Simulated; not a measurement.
A periodic model of amorphous Si24O48 on monolayer 1H MoS2 (0001): the first 36 atoms (Mo12S24) started as the crystal, and the film has two interfaces. The film was packed at random, melted and quenched on the CHGNet potential while the crystal's atoms were held, annealed with the faces free, and all was then relaxed with DFT. O atoms were pushed apart under 1.9 Å during the dynamics, to hinder bonds among them. The hot cell started wider than the set density and was brought back towards it in steps. It is the lowest in DFT energy of 4 quenches. It is a model cell: composition and starting density were chosen by hand. No dispersion term was used. The lateral cell is the crystal's; c was held. The relaxation (PBE, scalar-relativistic without spin-orbit coupling (plane waves to 420 eV, PAW)) ran on the zone centre alone; on a 3×2×1 Γ-centred mesh force components of up to 0.15 eV/Å and stress components of up to 2.8 GPa stay. A PBE run seeded with moments lost them. It is one small, fast-quenched sample.

```
MoO4S2Si2
1.0
    9.55421     0.00000     0.00000
    0.00000    11.03225     0.00000
    0.00000     0.00000    18.50788
Mo S Si O
12 24 24 48
Direct
  0.95980   0.12628   0.10029
  0.12619   0.37642   0.09935
  0.95994   0.62618   0.10012
  0.12641   0.87584   0.10079
  0.29252   0.12632   0.10044
  0.45922   0.37615   0.09983
  0.29253   0.62633   0.10019
  0.45928   0.87618   0.09968
  0.62612   0.12627   0.09998
  0.79304   0.37610   0.09999
  0.62610   0.62568   0.10025
  0.79321   0.87604   0.09999
  0.12628   0.04307   0.01610
  0.95928   0.29314   0.01541
  0.12612   0.54393   0.01537
  0.96020   0.79341   0.01598
  0.45852   0.04409   0.01606
  0.29295   0.29300   0.01540
  0.45940   0.54349   0.01570
  0.29196   0.79357   0.01590
  0.79351   0.04368   0.01609
  0.62624   0.29353   0.01556
  0.79295   0.54342   0.01565
  0.62656   0.79210   0.01626
  0.12613   0.04334   0.18497
  0.96032   0.29392   0.18414
  0.12641   0.54299   0.18436
  0.95926   0.79303   0.18475
  0.45949   0.04321   0.18450
  0.29230   0.29408   0.18433
  0.45896   0.54317   0.18453
  0.29409   0.79344   0.18458
  0.79290   0.04336   0.18450
  0.62581   0.29367   0.18411
  0.79318   0.54348   0.18406
  0.62595   0.79327   0.18449
  0.43452   0.27169   0.67961
  0.03085   0.88272   0.77900
  0.34392   0.34537   0.51873
  0.27542   0.02939   0.73525
  0.12740   0.70816   0.53790
  0.28105   0.49453   0.74150
  0.52502   0.00638   0.55969
  0.22561   0.94941   0.58433
  0.48313   0.58330   0.45115
  0.05320   0.70223   0.37368
  0.88784   0.46470   0.39775
  0.50718   0.14888   0.43638
  0.50312   0.87629   0.81784
  0.53126   0.86944   0.42135
  0.73875   0.93788   0.80752
  0.69573   0.10174   0.67694
  0.04663   0.51002   0.63650
  0.89841   0.74062   0.64631
  0.66496   0.73708   0.54288
  0.02097   0.33672   0.51637
  0.66029   0.38355   0.38938
  0.92629   0.07579   0.54970
  0.27783   0.68746   0.80000
  0.83281   0.86630   0.43611
  0.59768   0.22308   0.68824
  0.79390   0.39520   0.33296
  0.16046   0.70370   0.31137
  0.18315   0.32159   0.53915
  0.85487   0.97881   0.49364
  0.40158   0.39045   0.73103
  0.40823   0.75857   0.83918
  0.78195   0.74431   0.48107
  0.61693   0.94838   0.87220
  0.24236   0.81747   0.54636
  0.98570   0.76857   0.57280
  0.32123   0.16405   0.70430
  0.15743   0.58828   0.58723
  0.35853   0.02775   0.55312
  0.94748   0.84276   0.70424
  0.45867   0.00611   0.40821
  0.68744   0.89073   0.38871
  0.46619   0.73019   0.41579
  0.56604   0.62163   0.52727
  0.59676   0.11053   0.50967
  0.92274   0.59910   0.37119
  0.11892   0.01190   0.77268
  0.37098   0.48420   0.48723
  0.54615   0.49791   0.38558
  0.42579   0.31595   0.59496
  0.75121   0.05878   0.75576
  0.13795   0.77390   0.80308
  0.75847   0.43246   0.45860
  0.25067   0.54381   0.82613
  0.12096   0.67089   0.45532
  0.58800   0.00078   0.63975
  0.94599   0.20505   0.50952
  0.93273   0.60334   0.67380
  0.13991   0.44518   0.69973
  0.73064   0.75069   0.62281
  0.96676   0.83511   0.38863
  0.32065   0.63762   0.71696
  0.39703   0.98197   0.78915
  0.63589   0.83891   0.76295
  0.26277   0.93154   0.66908
  0.56099   0.86762   0.51973
  0.37918   0.23842   0.45898
  0.82999   0.10407   0.62173
  0.02199   0.39971   0.43636
  0.95863   0.41620   0.58493
  0.60466   0.24132   0.38794
  0.08066   0.02302   0.57284
  0.89664   0.90143   0.83395
```

Neighbours within Mo-Mo 3.04 Å, Mo-S 2.67 Å, Mo-Si 2.74 Å, Mo-O 2.42 Å, S-S 2.46 Å, S-Si 2.53 Å, S-O 2.05 Å, Si-Si 2.60 Å, Si-O 2.00 Å, O-O 1.58 Å count as bonded. Two cations that share two anions don't count as bonded, nor two that share one unless they lie closer than Mo-Mo 2.95 Å, Mo-S 2.60 Å, Mo-Si 2.66 Å, S-S 2.25 Å, S-Si 2.31 Å, Si-Si 2.38 Å. Bonds from atoms of the crystal to atoms of the film: none.

At PBE the highest filled and lowest empty level of the cell lie 1.57 eV apart on a 3×2×1 Γ-centred mesh and 1.58 eV at the zone centre alone. Single points at the zone centre follow on the same geometry (r2SCAN at 500 eV). Shares are charges in the atoms' smoothed Voronoi cells, summed over 1 Å slices within the crystal's planes.

Task: What gap do r2SCAN give at the zone centre, and where do the two edge levels lie?

Result: 
```json
[
 {"functional": "PBE", "gap at the zone centre (eV)": "1.58", "share of the highest filled level in the crystal's slices": "0.91", "share of the lowest empty level there": "0.05"},
 {"functional": "r2SCAN", "gap at the zone centre (eV)": "1.68", "share of the highest filled level in the crystal's slices": "0.92", "share of the lowest empty level there": "1.00"}
]
```
At r2SCAN the highest filled level lies in the crystal and the lowest empty one in the crystal. With both there, this is a gap of the thin crystal layer with its faces, not of the bulk crystal.
